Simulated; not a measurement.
# N on the 1x1 (0001) surface of hexagonal WC (cut with top plane W), one in a 2x2 cell, started at the site 'bridge W-W (span 2.9 Å)'

Host crystal: hexagonal WC, a metal or without a clear band gap (PBE).

The numbers are results of r2SCAN, at the PBE geometry (plane waves to 500 eV, PAW), not measurements.

Set-up: 29 atoms, 8.4 Å thick at the start under the adsorbate (thin: gaps and levels are the slab's own); mesh 6x6x1; 0.1 eV smearing; dipole correction on; single point; on the structure that PBE left under its start's symmetry; no spin, no spin-orbit, no U, no dispersion correction. At the end it is bonded to 3 W. In PBE it is, or lies within 0.03 eV of, the lowest of the starts that converged; the order may differ at this level.

adsorption energy against ½ N2(g) at the same level: -2.12 eV
work function of the top face: 5.34 eV
change of the work function: 0.28 eV
change of the step from the bottom to the top vacuum level, against the clean slab: 0.27 eV
height of the binding atom over the mean of the host atoms within 0.3 Å of the top one: 1.154 Å
nearest host atoms of the binding atom: W at 2.02 Å, W at 2.02 Å, W at 2.02 Å
note: in the relaxation the adsorbate left its starting site by 0.8 Å
cost: about 6 core-minutes (a rough figure)

A negative adsorption energy means that the adsorbate is more stable on the surface than in its reference.
